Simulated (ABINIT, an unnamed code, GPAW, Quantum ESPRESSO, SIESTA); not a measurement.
# SrMg₆Ni (Amm2, 8 atoms in the cell) computed with different codes at matched settings

Self-consistent single point.

```yaml
crystal:
  lattice:
    - [4.48525, 0.00000, 0.00000]
    - [0.00000, 3.12818, 7.11880]
    - [0.00000, -3.12818, 7.11880]
  atoms:
    - { symbol: Sr, position: [0.50000, 0.71824, 0.71824] }
    - { symbol: Mg, position: [0.00000, 0.79770, 0.30494] }
    - { symbol: Mg, position: [0.00000, 0.30494, 0.79770] }
    - { symbol: Mg, position: [0.00000, 0.30519, 0.30519] }
    - { symbol: Mg, position: [0.50000, 0.67935, 0.16521] }
    - { symbol: Mg, position: [0.50000, 0.16521, 0.67935] }
    - { symbol: Mg, position: [0.50000, 0.13356, 0.13356] }
    - { symbol: Ni, position: [0.00000, 0.89580, 0.89580] }
```

All programs got the same cell, k-point mesh and kind of occupations (in the unnamed code's words: kpoints.mp_grid.grid = 4 3 3; scf.occupations.method = fermi_dirac; scf.occupations.width = 0.0073 Ry); potentials, basis and cutoffs are each program's usual ones.

```csv
code,model,pressure (GPa),largest force (eV/Å),k-points,cutoff
GPAW,"LDA (Perdew-Wang 92), GPAW PAW datasets LDA (gpaw-data 1.0.1)",-2.69,0.206,12,800 eV
ABINIT,"LDA (PW92), norm-conserving pseudopotentials (PseudoDojo nc-sr-04 LDA standard)",-2.64,0.182,12,1333 eV
Quantum ESPRESSO,"LDA (PW92), PseudoDojo standard norm-conserving (LDA) pseudopotentials",-2.64,0.182,12,100 Ry
SIESTA,"LDA PW92, numerical atomic orbitals DZP, PseudoDojo LDA standard norm-conserving potentials (rewritten from UPF to PSML)",-0.81,0.379,20,grid 400 Ry
unnamed code,"LDA (PW92), PAW files made with PBE",-2.70,0.187,12,30.9 Ry
```

Size of the force on each atom (eV/Å): Sizes of forces hide their directions.

```csv
code,Sr1,Mg2,Mg3,Mg4,Mg5,Mg6,Mg7,Ni8
GPAW,0.151,0.147,0.147,0.051,0.179,0.179,0.079,0.206
ABINIT,0.154,0.127,0.127,0.045,0.173,0.173,0.081,0.182
Quantum ESPRESSO,0.154,0.127,0.127,0.045,0.173,0.173,0.081,0.182
SIESTA,0.340,0.151,0.151,0.064,0.379,0.379,0.098,0.163
unnamed code,0.157,0.133,0.133,0.047,0.175,0.175,0.077,0.187
```

The spread over the programs that give each value: pressure within 1.89 GPa; largest force within 0.197 eV/Å.

The starting cell comes from a database of computed structures (which also holds hypothetical and non-ambient phases and stackings), without a prior relaxation at this level. On the unnamed code's run: Spin polarisation is off. Without a gap this mesh is coarse (it stands for a supercell whose shortest vector is 18 Å).

Task: Why do the programs differ, and what cannot be compared?

Result: Differences of this kind can come from the potentials, where these differ, and from what each basis and cutoff leave unconverged. The valence holds different numbers of electrons (GPAW 86, ABINIT 88, Quantum ESPRESSO 88, SIESTA 88, the unnamed code 88). The zero of total energies and Fermi levels follows the potentials and each program's conventions, so they are not compared here. SIESTA uses small atom-centred bases, whose incompleteness enters pressures, forces and empty levels differently from a plane-wave cutoff. The unnamed code's pressure is given at a fixed set of plane waves, as the other plane-wave codes print theirs. The unnamed code's smearing width was typed in Ry to four decimals, so it matches the others to a few per cent. The programs reduce the same mesh by symmetry to different extents, which changes the work and not the result. In the pressure, SIESTA (by 1.85) lies more than 1 GPa from the median of the plane-wave programs. In the force vectors, SIESTA (by 0.538) lies more than 0.08 eV/Å from the median of the plane-wave programs.

The shared mesh is coarse (it stands for a supercell whose shortest vector is 18 Å), so the values are not converged in it.

Left out of this page: CP2K (unsound by tests on forces, stress, charge or solver warnings); FLEUR (not drawn, or without a comparable value).

Keys are those of the unnamed code.
